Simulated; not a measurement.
Abridged output:

```
Pseudopotential: Ti, paw, valence charge 12
Pseudopotential: S, paw, valence charge 6
Crystal: 6 atoms, lattice volume = 118.572 Å³
Basis set: ecut = 420 eV, 2319 PW (Γ), exchange–correlation on 80×80×48 points (8 copies of the dense FFT grid, shifted against one another)
Bands: 30, of which v1, the nominal top of the filled ones, is band 24 counted from 1 (23 counted from 0)
Symmetry: 16 space group operations
k-points: 120 of 896
Functional: x = pbe(κ = 0.804, μ = 0.2195149727645171), c = pbe(β = 0.06672455060314922)
SCF iter   1: F=—  HF=-8614.683679 eV  |F-HF|=—  |Δ(HF+E_count)|=         —  Δρ=2.94e-3  dr2=7.17e-3  ethr=1.77e-3  ⟨swp⟩=5.7  Hψ=15144  notcnv=0
SCF iter   2: F=—  HF=-8614.682297 eV  |F-HF|=—  |Δ(HF+E_count)|=   1.38e-3  Δρ=1.59e-3  dr2=2.74e-3  ethr=1.49e-5  ⟨swp⟩=1.3  Hψ=4806  notcnv=0
SCF 1 converged in 9 iterations: F = -8614.682933 eV  dr2 = 9.29e-11
SCF converged after 9 iterations
Free energy (F): -8614.682933 eV
Internal energy: -8614.678230 eV  (E = F + TS)
E sigma→0 (E₀):  -8614.680581 eV
Entropy (-TS):   -0.004702 eV (-0.784 meV/atom)
Fermi energy:    7.265885 eV
--- Forces (eV/Å), atoms counted from 1 ---
  atom   1  Ti     0.00000000    -0.00000000     0.00000000
  atom   2  Ti     0.00000000     0.00000000     0.00000000
  atom   3  S      0.00005824     0.00005824     0.00000000
  atom   4  S      0.00005824    -0.00005824     0.00000000
  atom   5  S     -0.00005824     0.00005824     0.00000000
  atom   6  S     -0.00005824    -0.00005824     0.00000000
--- Stress (GPa, compression-positive) ---
       -0.004733       0.000000       0.000000
        0.000000      -0.004733       0.000000
        0.000000       0.000000      -0.004691
  P = ⅓ Tr σ = -0.0047 GPa (-0.047 kbar)
```

Q: What was computed, and what are the main results?

A: TiS₂ in the rutile structure (space group P4_2/mnm, No. 136; a hypothetical phase, not in the database extracts checked), 6 atoms in the cell, with PBE, PAW, 420 eV (spin-orbit coupling left out). The last SCF converged to F = -8614.682933 eV, or -1435.7805 eV per atom, at a pressure of 0.00 GPa. The total energy compares only with runs of the same code, potentials and settings.

Stability against distortions to lower symmetry was not tested. All final runs are without spin polarisation. The cell is TiO2, after this change: O → S; the result is a hypothetical phase, not in the database extracts checked.
